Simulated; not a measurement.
Response to strain in SrO

Consider SrO in the rock salt structure (space group Fm-3m, No. 225; a = 5.1222 Å). Axes: x, y, z lie along the cube axes.

Strains are applied to the cell and any free atomic positions relax; under stress the whole cell relaxes.

Level of theory: PBEsol, no spin-orbit coupling.

| variant | shortest interatomic distance | electron mass | gap character |
|---|---|---|---|
| base | 2.561 Å | 1.2 mₑ along k, 0.39 mₑ across (at X) | indirect, Γ → X |
| isotropic strain −4.77 % | 2.439 Å | 1.2 mₑ along k, 0.35 mₑ across (at X) | [?] |
| isotropic strain +1.33 % | 2.595 Å | 1.2 mₑ along k, 0.40 mₑ across (at X) | indirect, Γ → X |
| isotropic strain +1.63 % | 2.603 Å | 1.2 mₑ along k, 0.40 mₑ across (at X) | indirect, Γ → X |
| isotropic strain +2.60 % | 2.628 Å | 1.2 mₑ along k, 0.41 mₑ across (at X) | indirect, Γ → X |
| isotropic strain +4.38 % | 2.673 Å | [?] | direct at Γ |
| tensor shear ε_yz = +2.01 % | 2.561 Å | – | indirect, Γ → X |
| uniaxial stress, 5 GPa compression along z | [?] | 1.2 mₑ along k, 0.39 mₑ across (at X) | indirect, Γ → M |
| tensor shear ε_xy = −0.88 % | 2.561 Å | 1.2 mₑ along k, 0.39 mₑ across (at X) | indirect, Γ → X |
| uniaxial stress, 1 GPa tension along z | [?] | 1.2 mₑ along k, 0.39 mₑ across (at X) | indirect, Γ → X |

Complete the table.


- isotropic strain −4.77 %, gap character: direct at X
- isotropic strain +4.38 %, electron mass: 0.32 mₑ (at Γ)
- uniaxial stress, 5 GPa compression along z, shortest interatomic distance: 2.495 Å
- uniaxial stress, 1 GPa tension along z, shortest interatomic distance: 2.558 Å

Effective masses come from finite differences of ±0.01 Å⁻¹. Along k means along the line from Γ to the band edge. Stability under load was not tested beyond the relaxation. Labels are those of the standard path for the cell's own space group.
